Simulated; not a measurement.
Results of PBE+SOC (plane waves, PAW) for cubic perovskite BaZrO₃.

Settings: plane-wave cutoff 520 eV, 8×8×8 k mesh, Fermi–Dirac smearing 0.01 eV, PAW data made under PBE.

Response to compression and expansion:

| V (Å³/atom) | P (GPa) | direct gap at Γ (eV) | smallest gap on the k mesh (eV) |
|---|---|---|---|
| 14.200 | 10.61 | 3.400 | 3.292 |
| 14.502 | 6.69 | 3.384 | 3.245 |
| 14.804 | 3.16 | 3.364 | 3.197 |
| 15.107 | 0.00 | 3.340 | 3.150 |
| 15.409 | -2.83 | 3.313 | 3.102 |
| 15.711 | -5.38 | 3.284 | 3.054 |
| 16.013 | -7.66 | 3.252 | 3.006 |

The fundamental gap (3.15 eV at the equilibrium volume, with added k points) lies elsewhere than Γ–Γ.

Measured, for comparison: band gap 5.3 eV (temperature not stated, not corrected to a static lattice, first of three measured values (5.3, 4.86, 4.8); as tabulated in Lindman et al. (2015), arXiv:1503.06612).
